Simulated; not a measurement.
Take YSb in the rock salt structure (space group Fm-3m, No. 225; a = 6.1163 Å; relaxed with 0.1 eV smearing) as the base. Axes: x, y, z lie along the cube axes.

All numbers come from Kohn–Sham DFT with the PBEsol functional, run with PAW and 420 eV plane waves, without spin-orbit coupling.

Before the change:

* **Shortest interatomic distance**: 3.058 Å

Modification: a pure shear with ε_xy = ε_yx = -0.0038, atoms relaxed at fixed cell.

Predict the new stress.

The stress (xx, yy, zz, yz, xz, xy; compression positive) amounts to (0.0, 0.0, 0.0, 0.0, 0.0, 0.2) GPa.

What happens to the energy relative to the base?

The energy stays essentially unchanged.

Predict the new shortest interatomic distance.

The shortest interatomic distance remains 3.058 Å.

The cells carry an imposed strain or load. Stability against distortions was not tested. The final runs are not spin-polarised.
